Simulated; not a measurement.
rock salt AgCl, (001) cell, on its own PBE lattice.

```xyz
4
Lattice="3.9682 0.0000 0.0000 0.0000 3.9682 0.0000 0.0000 0.0000 5.6118" Properties=species:S:1:pos:R:3 pbc="T T T"
Ag     0.0000     0.0000     0.0000
Cl     1.9841     1.9841     0.0000
Ag     1.9841     1.9841     2.8059
Cl     0.0000     0.0000     2.8059
```

Levels used, each named beside its values: PBE (plane waves to 420 eV, PAW); r2SCAN (plane waves to 500 eV, PAW); PBE with spin-orbit coupling (plane waves to 420 eV, PAW); HSE06 (plane waves to 420 eV, PAW). Geometries and values that name no level are of the first. Values not marked SOC have no spin–orbit coupling; PBE gaps are too small against experiment. Its k-point mesh 8×8×6, Fermi–Dirac width 0.01 eV. HSE06 ran on meshes of its own (5×5×4); its edges and gaps are taken over the mesh and over extra points off it, mostly where PBE has its edges.

All levels ran on one geometry.

| level | mesh | gap (eV) | valence edge over the mean potential (eV) | conduction edge (eV) |
|---|---|---|---|---|
| PBE | 8×8×6 | 0.92 | 1.71 | 2.64 |
| r2SCAN | 8×8×6 | 1.48 | 1.40 | 2.88 |
| HSE06 | 5×5×4 | [?] | [?] | [?] |
| PBE+SOC | 8×8×6 | 0.88 | 1.75 | 2.64 |

Task: Fill in the missing entries.

Result: 
- HSE06, gap (eV): 2.43
- HSE06, valence edge over the mean potential (eV): 0.67
- HSE06, conduction edge (eV): 3.10
